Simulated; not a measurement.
**A computed series for Pd: response to strain**

Take Pd in the fcc (Cu type) structure (space group Fm-3m, No. 225; a = 3.878 Å; relaxed with 0.1 eV smearing) as the base. Axes: x, y, z lie along the cube axes.

Strains are applied to the cell and any free atomic positions relax; under biaxial strain the out-of-plane vector relaxes too.

Computed with PBEsol, no SOC.

Candidates:
(a) biaxial strain +2.50 %, plane normal [111], relaxed out of plane
(b) biaxial strain +1.25 %, plane normal [111], relaxed out of plane
(c) biaxial strain −1.67 %, plane normal [111], relaxed out of plane
(d) biaxial strain +0.83 %, plane normal [111], relaxed out of plane
(e) biaxial strain −0.42 %, plane normal [111], relaxed out of plane

Problem. Order them by out-of-plane strain, highest first.

Solution. (c) biaxial strain −1.67 %, plane normal [111], relaxed out of plane (+1.55 %), (e) biaxial strain −0.42 %, plane normal [111], relaxed out of plane (+0.38 %), (d) biaxial strain +0.83 %, plane normal [111], relaxed out of plane (-0.75 %), (b) biaxial strain +1.25 %, plane normal [111], relaxed out of plane (-1.12 %), (a) biaxial strain +2.50 %, plane normal [111], relaxed out of plane (-2.21 %)

Stability against distortions was not tested. All final runs are without spin polarisation. Pd lies near a magnetic instability that expansion can trigger; it was not tested.
